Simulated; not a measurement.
Consider TiSi₂ (space group Fddd, No. 70; a = 4.780 Å, b = 8.232 Å, c = 8.522 Å).

Structures relaxed with the program, r2SCAN, PAW, cutoff 500 eV, no spin-orbit coupling, earlier PAW set.

Base:

Simulated powder pattern, Cu Kα1, λ = 1.54056 Å (kinematic, ideal powder, no thermal factors, no anomalous dispersion; the 8 strongest lines at most, above 2 %, up to 2θ = 90°):

```tsv
2θ (°)	I/Imax (%)	hkl
39.27	100	(131)
42.39	40	(004)
43.37	74	(202)
49.95	48	(133)
67.54	18	(135)
68.98	17	(331)
72.29	15	(062)
76.82	12	(333)
```

Modification: the cell is scaled by 1.0409 in all directions, atoms relaxed at fixed cell.

### Question
Predict the new powder pattern.

### Answer

Simulated powder pattern, Cu Kα1, λ = 1.54056 Å (kinematic, ideal powder, no thermal factors, no anomalous dispersion; the 8 strongest lines at most, above 2 %, up to 2θ = 90°):

| 2θ (°) | I/Imax (%) | hkl |
|---|---|---|
| 37.67 | 100 | (131) |
| 40.65 | 40 | (004) |
| 41.59 | 75 | (202) |
| 47.86 | 48 | (133) |
| 64.56 | 19 | (135) |
| 65.91 | 17 | (331) |
| 69.03 | 15 | (062) |
| 73.29 | 13 | (333) |

The indices refer to the base's conventional cell; one index is shown for lines that coincide.

The cells carry an imposed strain or load. Stability against distortions was not tested. The final runs are not spin-polarised.
